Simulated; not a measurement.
Functionals compared on the (10-10) surface of rhombohedral GeTe in its 1x1 cell (cut with top plane Ge + Te, bottom plane Ge + Te), relaxed from an ideal cut (the real face may reconstruct), with unlike faces, outermost plane spacing 1.22 Å in the ideal cut (in the relaxation 3 Ge–Te bonds formed; 1 Ge–Te bonds broke), in the program (plane waves, PAW). The structure was relaxed with PBE; the other rows are single points on it, each with its references at the same level. Cutoff 420 eV (500 eV for r2SCAN). The surface energy is the mean of two unlike faces.

Set-up: 20 atoms, Ge10Te10, 11.0 Å thick at the start; mesh 6x3x1; 0.025 eV smearing; dipole correction on; all atoms relaxed; symmetry of the start imposed; no spin, no spin-orbit, no U. These notes are the PBE run's.

```csv
functional,surface energy (J/m²),gap of the slab on its k-mesh (eV),highest filled level below the top vacuum level (eV),rough cost of the single point
PBE,0.28,0.77,4.65,–
LDA,0.50,0.74,4.90,about 2.6 core-minutes (a rough figure)
PBEsol,0.42,0.76,4.71,about 3 core-minutes (a rough figure)
RPBE,0.14,0.78,4.55,about 3 core-minutes (a rough figure)
r2SCAN,[?],[?],[?],roughly 7 core-minutes
```

Some entries are withheld; supply them.


- r2SCAN, surface energy (J/m²): 0.32
- r2SCAN, gap of the slab on its k-mesh (eV): 0.85
- r2SCAN, highest filled level below the top vacuum level (eV): 4.76

The program is an electronic-structure code.
